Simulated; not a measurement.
**NaCl under a change: Cl interstitial (started 2.19 Å from the nearest host atom)**

Base system: a 16-atom supercell of NaCl in the rock salt structure (space group Fm-3m, No. 225; a = 5.6077 Å) at its relaxed geometry.

It is then changed as follows: one Cl atom is added in an open site, starting 2.19 Å from the nearest host atom, atoms relaxed at fixed cell, starting from a slightly rattled geometry.

Method: r2SCAN, PAW, cutoff 500 eV, no SOC. k-mesh 4×4×4 (Γ-centred); smearing 0.01 eV (Fermi–Dirac).

```tsv
quantity	base	changed	shift
pressure	0.0 GPa	4.1 GPa	+4.1 GPa
largest displacement of a host atom from its site in the perfect cell	–	0.61 Å	–
final site of the added atom	–	between 2 Cl at 2.58–2.59 Å, with 6 Na at 2.43–3.27 Å	–
```

NaCl itself is non-magnetic; other spin states of the defect cell were not ruled out. In so small a cell the defect repeats every few ångströms: this is an ordered compound, not a dilute defect. The mesh was chosen for an insulator and is coarse for the gapless case. The defect cell is spin-polarised and ends with 0.5 μB, a fractional moment that hangs on the mesh and smearing; one localised unpaired electron would give 1 μB.
